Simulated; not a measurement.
# A computed series for TiAl: response to strain

Base system: TiAl (space group P4/mmm, No. 123; a = 2.8239 Å, c = 4.0746 Å; relaxed with 0.1 eV smearing). Axes: x, y, z lie along a, b, c of the conventional cell.

Strains are applied to the cell and any free atomic positions relax; under biaxial strain the out-of-plane vector relaxes too; under stress the whole cell relaxes.

The values are results of PBE/PAW, no spin-orbit coupling, earlier PAW set, not measurements.

Notes on the quantities. pressure: mean of the normal stresses, compression positive.

| change | pressure | volume per atom | space group |
|---|---|---|---|
| base | 0.0 GPa | 16.25 Å³ | P4/mmm (No. 123) |
| biaxial strain −2.76 %, plane normal [001], relaxed out of plane | [?] | [?] | P4/mmm (No. 123) |
| biaxial strain −2.15 %, plane normal [001], relaxed out of plane | 2.7 GPa | 15.88 Å³ | P4/mmm (No. 123) |
| biaxial strain −1.06 %, plane normal [001], relaxed out of plane | 1.3 GPa | 16.07 Å³ | P4/mmm (No. 123) |
| biaxial strain −0.82 %, plane normal [001], relaxed out of plane | 1.0 GPa | 16.11 Å³ | P4/mmm (No. 123) |
| isotropic strain +2.64 % | -7.6 GPa | 17.57 Å³ | P4/mmm (No. 123) |
| uniaxial strain ε_zz = −0.91 % | 1.0 GPa | 16.10 Å³ | P4/mmm (No. 123) |
| uniaxial strain ε_zz = +1.16 % | -1.3 GPa | 16.43 Å³ | P4/mmm (No. 123) |
| uniaxial stress, 3 GPa compression along z | – | 16.10 Å³ | P4/mmm (No. 123) |
| tensor shear ε_yz = −3.55 % | 0.7 GPa | 16.23 Å³ | P2/m (No. 10) |

Q: Complete the table.

A: 
- biaxial strain −2.76 %, plane normal [001], relaxed out of plane, pressure: 3.5 GPa
- biaxial strain −2.76 %, plane normal [001], relaxed out of plane, volume per atom: 15.78 Å³

Beyond what the load breaks, stability against distortions was not tested. The final runs are not spin-polarised.
